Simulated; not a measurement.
Start from BaTiO3 in the cubic perovskite structure (space group Pm-3m, No. 221; a = 4.0192 Å). Axes: x, y, z lie along the cube axes.

Modification: tensor shear ε_xy = +1.33 % (engineering shear γ = 0.0266); the atoms relax in the strained cell.

The values are results of plane-wave PAW DFT at the PBE level (unnamed code 420 eV), no spin-orbit coupling, not measurements.

Question: Give the band edges at the high-symmetry points of the new zone, measured from its valence-band maximum.

Answer: 
```csv
point,valence edge (eV),conduction edge (eV)
Γ,-0.06,1.71
Y,-0.06,3.43
C₀,-0.06,3.43
Σ₀,-0.06,3.43
Z,-0.57,1.88
A₀,0.00,4.08
E₀,0.00,4.08
T,0.00,4.08
S,-0.70,1.88
R,-0.07,3.45
```

The gap is 1.71 eV, indirect, T → Γ.

No phonon test of stability was made. All final runs are without spin polarisation. Many cubic perovskites are stable only at high temperature; tilts and polar distortions were not tested. This is not the structure that BaTiO3 has at room temperature and ambient pressure. k-point labels follow each cell's own Brillouin zone.
